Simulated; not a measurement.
ZnSe: element substitutions

Start from ZnSe in the zinc blende structure (space group F-43m, No. 216).

```xyz
2
Lattice="0.0000 2.8327 2.8327 2.8327 0.0000 2.8327 2.8327 2.8327 0.0000" Properties=species:S:1:pos:R:3 pbc="T T T"
Se     4.2491     4.2491     4.2491
Zn     0.0000     0.0000     0.0000
```

Each row replaces one element on all its sites; cell and atoms are relaxed.

Method: r2SCAN/PAW, no spin-orbit coupling.

```json
[
 {"variant": "base", "band gap": "1.87 eV", "lattice parameter a": "566.5 pm"},
 {"variant": "Se → S", "band gap": "___", "lattice parameter a": "___"},
 {"variant": "Zn → Cd", "band gap": "1.04 eV", "lattice parameter a": "613.4 pm"},
 {"variant": "Zn → Hg", "band gap": "zero", "lattice parameter a": "618.4 pm"}
]
```

Problem. What belongs in the blanks?

Solution. 
- Se → S, band gap: 2.70 eV
- Se → S, lattice parameter a: 538.9 pm

With Hg present, leaving out spin-orbit coupling can shift gaps and masses markedly. No symmetry-breaking start was tried, so stability is untested. Whether a small gap is open or closed can change with the level of theory.
